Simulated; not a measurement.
# hcp Ru: the defect Pt on the Ru site (Pt_Ru)

Computed with PBE, PAW (plane waves to 420 eV). Set-up: 48-site cell; 4×4×4 shifted k-points; start: the Ru site; no spin–orbit coupling; not converged in cell size; the relaxation kept the symmetry of the starting site; flagged in the runs: a host that isn't quite at rest in this cell.

Neighbours after relaxation, in Å: of the Pt atom: Ru 2.69, Ru 2.69, Ru 2.69, Ru 2.69, Ru 2.69, Ru 2.69, Ru 2.74, Ru 2.74 (the shell may go on).

Formation energies E_f are those of the neutral cell. Chemical conditions: host crystal and elements as references (Δμ(Ru) = 0.00 eV, Δμ(Pt) = 0.00 eV; Pt taken from its element, since no compound that bounds it was computed at this level; only phases computed here count, gases as isolated molecules at 0 K). Reference phases: Pt: fcc Pt, Ru: hcp Ru.

```json
[
 {"charge": "0", "moment (μB)": "not spin-polarised", "largest move off a lattice site (Å)": "0.03", "E_f, host crystal and elements as references (eV)": "-0.06"}
]
```

Flagged in the runs: a host that isn't quite at rest in this cell.

All states together cost very roughly 17 core-minutes.
